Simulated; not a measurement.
MgSe (P6₃mc, No. 186, 4 atoms in the cell; start mp-1018040; a measured phase of this formula has another space group), treated with r²SCAN-D4 (PAW).

Settings: plane-wave cutoff 500 eV, 12×12×6 k mesh (along the axes of the cell as run), gaussian smearing 0.02 eV, scalar-relativistic PAW data made under PBE.

Cell (relaxed at this level):

```xyz
4
Lattice="4.2080 0.0000 0.0000 -2.1040 3.6442 0.0000 0.0000 0.0000 6.7916" Properties=species:S:1:pos:R:3 pbc="T T T"
Mg     2.1040     1.2147     3.3834
Mg     0.0000     2.4295     6.7792
Se     2.1040     1.2147     5.9550
Se     0.0000     2.4295     2.5592
```

Task: Predict the band gap.

Result: 
- band gap = 3.40 eV (on the SCF k mesh)

Note: the relaxation could not lower the start's symmetry, so the cell can be a saddle point above a distorted one.

Spin–orbit coupling is not included.

The computed numbers hold no vibrational or temperature effects.

It cost roughly 70 core-seconds of CPU time.

A start named mp-… is a Materials Project structure, which need not be a measured phase.
